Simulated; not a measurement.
Start from ZrC in the rock salt structure (space group Fm-3m, No. 225; a = 4.709 Å; relaxed with 0.1 eV smearing). Axes: x, y, z lie along the cube axes.

Method: PBE, no SOC.

Base values:

| Property | Value |
|---|---|
| Pressure | 0.0 GPa |
| Shortest interatomic distance | 4.449 bohr |
| Band gap | zero |

The change: uniaxial strain ε_zz = +0.50 %, all other strain components held at zero; the atoms relax in the strained cell.

### Question
Estimate the effect on the pressure.

### Answer
The pressure (mean of the normal stresses, compression positive) goes from zero to -1.1 GPa.

### Question
What happens to the shortest interatomic distance?

### Answer
The shortest interatomic distance stays 4.449 bohr.

### Question
How does this affect the energy relative to the base?

### Answer
The energy increases by 0.5 meV/atom.

### Question
Estimate the effect on the band gap.

### Answer
The band gap is still zero.

Whether these cells are dynamically stable was not tested. The final runs are not spin-polarised.
